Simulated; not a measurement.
A 84-atom cell of Ti on the Si site in beta Si3N4, charge 0, off equilibrium (a step of a relaxation). Computed with PBE, PAW (plane waves to 420 eV). 2×2×2 shifted k-points, no spin polarisation. The relaxation began from host sites, with small random moves.

```
84
Lattice="7.664 0.000 0.000 0.000 13.274 0.000 0.000 0.000 8.780" Properties=species:S:1:pos:R:3 pbc="T T T"
Si     0.194     2.648     0.701
Ti     1.358     5.452     0.776
Si     1.562     8.153     2.233
Si     2.226    11.748     0.729
Si     2.442     1.156     2.188
Si     3.615     3.930     2.136
Si     4.045     9.324     0.735
Si     5.222    12.120     0.727
Si     5.435     1.532     2.186
Si     6.055     5.112     0.791
Si     6.241     7.827     2.153
Si     7.443    10.582     2.189
N      0.055     4.449     0.733
N      0.009     8.876     2.142
N      1.056     2.167     2.147
N      1.391    11.286     2.194
N      1.480     6.428     2.185
N      2.416     0.203     0.739
N      2.420     8.570     0.736
N      2.756     4.419     0.709
N      3.829     2.205     2.198
N      3.839    11.061     0.737
N      4.853     8.829     2.190
N      5.221     4.644     2.195
N      5.256    13.061     2.195
N      6.291     6.837     0.696
N      6.279     1.987     0.723
N      6.628    11.084     0.727
Si     0.222     2.693     3.663
Si     1.429     5.519     3.646
Si     1.608     8.174     5.114
Si     2.232    11.736     3.653
Si     2.445     1.159     5.129
Si     3.614     3.945     5.114
Si     4.053     9.333     3.652
Si     5.214    12.110     3.655
Si     5.439     1.542     5.124
Si     6.051     5.105     3.653
Si     6.271     7.790     5.122
Si     7.443    10.574     5.116
N      0.043     4.385     3.671
N      0.005     8.843     5.125
N      1.025     2.189     5.130
N      1.377    11.294     5.125
N      1.414     6.433     5.127
N      2.415     0.202     3.651
N      2.444     8.627     3.664
N      2.842     4.490     3.675
N      3.839     2.211     5.117
N      3.830    11.069     3.654
N      4.864     8.819     5.121
N      5.207     4.656     5.122
N      5.257    13.062     5.124
N      6.243     6.839     3.650
N      6.276     1.979     3.658
N      6.627    11.083     3.655
Si     0.215     2.687     6.583
Si     1.394     5.532     6.564
Si     1.598     8.174     8.108
Si     2.225    11.746     6.579
Si     2.442     1.170     8.048
Si     3.570     3.979     8.040
Si     4.056     9.335     6.585
Si     5.218    12.118     6.591
Si     5.430     1.534     8.054
Si     6.051     5.101     6.589
Si     6.246     7.745     8.050
Si     7.452    10.570     8.047
N      0.003     4.405     6.528
N      0.053     8.845     8.075
N      1.070     2.154     8.072
N      1.380    11.281     8.043
N      1.461     6.399     8.077
N      2.409     0.211     6.580
N      2.450     8.622     6.594
N      2.744     4.452     6.579
N      3.834     2.221     8.047
N      3.839    11.056     6.585
N      4.854     8.833     8.044
N      5.208     4.653     8.042
N      5.260    13.067     8.043
N      6.236     6.841     6.590
N      6.286     1.993     6.584
N      6.635    11.085     6.576
```

Question: Which atoms (counted from 1) feel the largest forces, and how much energy is released by the end of this relaxation?

Answer: 
| atom | Fx | Fy | Fz | size (eV/Å) |
|---|---|---|---|---|
| N13 | -8.50 | -6.45 | -0.14 | 10.67 |
| N17 | -0.27 | 3.62 | 6.03 | 7.04 |
| N20 | 4.88 | -3.20 | 0.48 | 5.85 |
| N73 | -0.22 | 3.14 | -4.70 | 5.66 |
| Ti2 | 2.51 | 3.11 | -1.80 | 4.38 |
| N70 | -2.62 | -0.23 | -0.25 | 2.65 |
Relaxation lowers the energy by 3.43 eV.
